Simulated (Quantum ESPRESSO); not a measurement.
# Input and output of a self-consistent single point for BiN (P1, 4 atoms in the cell) (Quantum ESPRESSO)

Level of theory: LDA (PW92), PseudoDojo standard norm-conserving (LDA) pseudopotentials (plane waves; Quantum ESPRESSO).

The input file:

```fortran
&control
   calculation = 'scf',
   prefix = 'BiN',
   outdir = './tmp',
   pseudo_dir = './',
   tprnfor = .true.,
   tstress = .true.,
/
&system
   ibrav = 0,
   nat = 4,
   ntyp = 2,
   ecutwfc = 85,
   occupations = 'smearing',
   smearing = 'fermi-dirac',
   degauss = 0.0036749,
/
&electrons
   conv_thr = 1.0e-11,
   mixing_beta = 0.3,
/
ATOMIC_SPECIES
Bi   208.9804  Bi.upf
N     14.0070  N.upf
CELL_PARAMETERS angstrom
   3.6137450000     0.0000000000     0.0000000000
   0.3459240000     3.6442880000     0.0000000000
   0.0767980000    -0.0019190000     5.3177620000
ATOMIC_POSITIONS crystal
Bi    0.6496600000    0.9040100000    0.9611900000
Bi    0.1010000000    0.3516200000    0.4597400000
N     0.6930300000    0.9495900000    0.5456800000
N     0.0652900000    0.2986500000    0.0443100000
K_POINTS automatic
5 5 3  0 0 0
```

Output (repeated stretches shortened):

```
     G-vector sticks info
     --------------------
     sticks:   dense  smooth     PW     G-vecs:    dense   smooth      PW
     Sum        1275    1275    357                50043    50043    7503

     bravais-lattice index     =            0
     lattice parameter (alat)  =       6.8290  a.u.
     unit-cell volume          =     472.6021 (a.u.)^3
     number of atoms/cell      =            4
     number of atomic types    =            2
     number of electrons       =        40.00
     number of Kohn-Sham states=           24
     kinetic-energy cutoff     =      85.0000  Ry
     charge density cutoff     =     340.0000  Ry
     scf convergence threshold =      1.0E-11
     mixing beta               =       0.3000
     number of iterations used =            8  plain     mixing
     Exchange-correlation= SLA  PW   NOGX NOGC
                           (   1   4   0   0   0   0   0)

     crystal axes: (cart. coord. in units of alat)
               a(1) = (   1.000000   0.000000   0.000000 )
               a(2) = (   0.095725   1.008452   0.000000 )
               a(3) = (   0.021252  -0.000531   1.471538 )

     reciprocal axes: (cart. coord. in units 2 pi/alat)
               b(1) = (  1.000000 -0.094922 -0.014476 )
               b(2) = ( -0.000000  0.991619  0.000358 )
               b(3) = (  0.000000  0.000000  0.679561 )

     ./Bi.upf
     Pseudo is Norm-conserving + core correction, Zval = 15.0
     Using radial grid of 1456 points,  8 beta functions with:

     ./N.upf
     Pseudo is Norm-conserving + core correction, Zval =  5.0
     Using radial grid of 1058 points,  4 beta functions with:

     atomic species   valence    mass     pseudopotential
     Bi               15.00   208.98040     Bi( 1.00)
     N                 5.00    14.00700     N ( 1.00)

     No symmetry found

   Cartesian axes

     site n.     atom                  positions (alat units)
         1        Bi     tau(   1) = (   0.7566228   0.9111402   1.4144273  )
         2        Bi     tau(   2) = (   0.1444289   0.3543477   0.6765247  )
         3        N      tau(   3) = (   0.7955256   0.9573261   0.8029887  )
         4        N      tau(   4) = (   0.0948198   0.3011506   0.0652038  )

     number of k points=    38  Fermi-Dirac smearing, width (Ry)=  0.0037
                       cart. coord. in units 2pi/alat
        k(    1) = (   0.0000000   0.0000000   0.0000000), wk =   0.0266667
        k(    2) = (   0.0000000   0.0000000   0.2265204), wk =   0.0533333
        k(    3) = (   0.0000000   0.1983238   0.0000716), wk =   0.0533333
   [... 35 lines left out ...]

     Dense  grid:    50043 G-vectors     FFT dimensions: (  45,  45,  60)

     Initial potential from superposition of free atoms

     starting charge      39.9986, renormalised to      40.0000

     Self-consistent Calculation

     iteration #  1     ecut=    85.00 Ry     beta= 0.30
     Davidson diagonalization with overlap
     ethr =  1.00E-02,  avg # of iterations =  2.2

     total energy              =    -367.63247077 Ry
     estimated scf accuracy    <       1.49846361 Ry

     iteration #  2     ecut=    85.00 Ry     beta= 0.30
     Davidson diagonalization with overlap
     ethr =  3.75E-03,  avg # of iterations =  2.0

     total energy              =    -367.96773880 Ry
     estimated scf accuracy    <       0.06265470 Ry

     iteration #  3     ecut=    85.00 Ry     beta= 0.30
     Davidson diagonalization with overlap
     ethr =  1.57E-04,  avg # of iterations =  3.6

     total energy              =    -367.96959620 Ry
     estimated scf accuracy    <       0.01406562 Ry

   [... 9 blocks of this kind left out ...]

     iteration # 13     ecut=    85.00 Ry     beta= 0.30
     Davidson diagonalization with overlap
     ethr =  1.26E-12,  avg # of iterations =  2.3

     total energy              =    -367.97175865 Ry
     estimated scf accuracy    <          4.6E-10 Ry

     iteration # 14     ecut=    85.00 Ry     beta= 0.30
     Davidson diagonalization with overlap
     ethr =  1.16E-12,  avg # of iterations =  2.0

     End of self-consistent calculation

          k = 0.0000 0.0000 0.0000 (  6235 PWs)   bands (ev):

   -10.7852 -10.6769 -10.6364 -10.6315 -10.6194 -10.6086 -10.5673 -10.5243
   -10.4973 -10.4909  -4.4883  -1.3006   1.9438   5.2720   7.0513   8.2811
     8.5419   9.9359  10.0619  10.2944  15.6418  16.0541  16.5368  17.6167

          k = 0.0000 0.0000 0.2265 (  6252 PWs)   bands (ev):

   -10.7398 -10.6699 -10.6589 -10.6408 -10.5965 -10.5939 -10.5747 -10.5252
   -10.5229 -10.5089  -3.9749  -2.5487   3.0225   4.4389   8.4475   8.6875
     8.8084   9.5267   9.8039  10.7234  15.1499  15.4281  15.6252  16.0119

   [... 36 blocks of this kind left out ...]

     the Fermi energy is    12.5364 ev

!    total energy              =    -367.97175865 Ry
     estimated scf accuracy    <          8.9E-12 Ry
     smearing contrib. (-TS)   =      -0.00000007 Ry
     internal energy E=F+TS    =    -367.97175857 Ry

     The total energy is F=E-TS. E is the sum of the following terms:
     one-electron contribution =     -74.36102199 Ry
     hartree contribution      =      65.20365614 Ry
     xc contribution           =     -96.67465287 Ry
     ewald contribution        =    -262.13973985 Ry

     convergence has been achieved in  14 iterations

     Forces acting on atoms (cartesian axes, Ry/au):

     atom    1 type  1   force =    -0.00726361   -0.00742834    0.00537320
     atom    2 type  1   force =     0.00872258    0.00591435    0.00456383
     atom    3 type  2   force =    -0.00627126   -0.00243759   -0.00498743
     atom    4 type  2   force =     0.00481229    0.00395158   -0.00494960

     Total force =     0.020053     Total SCF correction =     0.000007

          total   stress  (Ry/bohr**3)                   (kbar)     P=        6.39
   0.00007160  -0.00000131  -0.00002673           10.53       -0.19       -3.93
  -0.00000131   0.00004758  -0.00000350           -0.19        7.00       -0.51
  -0.00002673  -0.00000350   0.00001118           -3.93       -0.51        1.64

   JOB DONE.
```

The run converged in 14 iterations.

The starting cell comes from a database of computed structures (which also holds hypothetical and non-ambient phases and stackings), without a prior relaxation at this level. Its lattice was rescaled by a random factor within 2.5 % of one.

Cost on one core of a shared machine: roughly 2 min.
